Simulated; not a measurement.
Start of a relaxation of (BN)8/(BeO)2 wurtzite (10-10) superlattice on BeO (BN held in this type, which need not be the stable form):

```xyz
40
Lattice="2.7118 0.0000 0.0000 0.0000 4.4045 0.0000 0.0000 0.0000 21.8313" Properties=species:S:1:pos:R:3 pbc="T T T"
B      0.0000     0.0000     0.0000
N      0.0000     1.6561     0.0000
B      1.3559     2.2023     0.7139
N      1.3559     3.8584     0.7139
B      1.3559     0.0000     2.1418
N      1.3559     1.6561     2.1418
B      0.0000     2.2023     2.8557
N      0.0000     3.8584     2.8557
B      0.0000     0.0000     4.2836
N      0.0000     1.6561     4.2836
B      1.3559     2.2023     4.9975
N      1.3559     3.8584     4.9975
B      1.3559     0.0000     6.4254
N      1.3559     1.6561     6.4254
B      0.0000     2.2023     7.1393
N      0.0000     3.8584     7.1393
B      0.0000     0.0000     8.5672
N      0.0000     1.6561     8.5672
B      1.3559     2.2023     9.2811
N      1.3559     3.8584     9.2811
B      1.3559     0.0000    10.7090
N      1.3559     1.6561    10.7090
B      0.0000     2.2023    11.4229
N      0.0000     3.8584    11.4229
B      0.0000     0.0000    12.8507
N      0.0000     1.6561    12.8507
B      1.3559     2.2023    13.5647
N      1.3559     3.8584    13.5647
B      1.3559     0.0000    14.9925
N      1.3559     1.6561    14.9925
B      0.0000     2.2023    15.7065
N      0.0000     3.8584    15.7065
Be     0.0000     0.0000    17.2032
O      0.0000     1.6561    17.2032
Be     1.3559     2.2023    17.9861
O      1.3559     3.8584    17.9861
Be     1.3559     0.0000    19.5517
O      1.3559     1.6561    19.5517
Be     0.0000     2.2023    20.3345
O      0.0000     3.8584    20.3345
```

Level of theory: PBE (plane waves to 420 eV, PAW). Scalar-relativistic, without spin–orbit coupling. Its k-point mesh 9×6×1, Fermi–Dirac width 0.01 eV.

Held fixed: cell quantities a, b, angles; free forces relaxed under 0.02 eV/Å.

Problem. What does it relax into, and how much energy is released?

Solution. The energy falls by 0.686 eV, and the end has space group Pmc2_1, which the start had and the run cannot lower.

```xyz
40
Lattice="2.7118 0.0000 0.0000 0.0000 4.4045 0.0000 0.0000 0.0000 22.2400" Properties=species:S:1:pos:R:3 pbc="T T T"
B      0.0000     0.0330    -0.0055
N      0.0000     1.6119     0.0157
B      1.3559     2.1658     0.7047
N      1.3559     3.8407     0.6670
B      1.3559    -0.0133     2.1542
N      1.3559     1.6397     2.1839
B      0.0000     2.1821     2.9005
N      0.0000     3.8415     2.8740
B      0.0000    -0.0156     4.3433
N      0.0000     1.6397     4.3660
B      1.3559     2.1850     5.0886
N      1.3559     3.8419     5.0678
B      1.3559    -0.0162     6.5336
N      1.3559     1.6398     6.5530
B      0.0000     2.1858     7.2773
N      0.0000     3.8420     7.2585
B      0.0000    -0.0165     8.7232
N      0.0000     1.6397     8.7420
B      1.3559     2.1861     9.4669
N      1.3559     3.8420     9.4476
B      1.3559    -0.0172    10.9119
N      1.3559     1.6396    10.9327
B      0.0000     2.1867    11.6572
N      0.0000     3.8419    11.6346
B      0.0000    -0.0202    13.1001
N      0.0000     1.6392    13.1265
B      1.3559     2.1890    13.8463
N      1.3559     3.8420    13.8166
B      1.3559    -0.0365    15.2959
N      1.3559     1.6385    15.3336
B      0.0000     2.2353    16.0060
N      0.0000     3.8142    15.9849
Be     0.0000     0.0234    17.5503
O      0.0000     1.7384    17.4987
Be     1.3559     2.2841    18.3184
O      1.3559     3.9339    18.3866
Be     1.3559     0.0819    19.9221
O      1.3559     1.7316    19.8539
Be     0.0000     2.2256    20.6902
O      0.0000     3.9406    20.7418
```
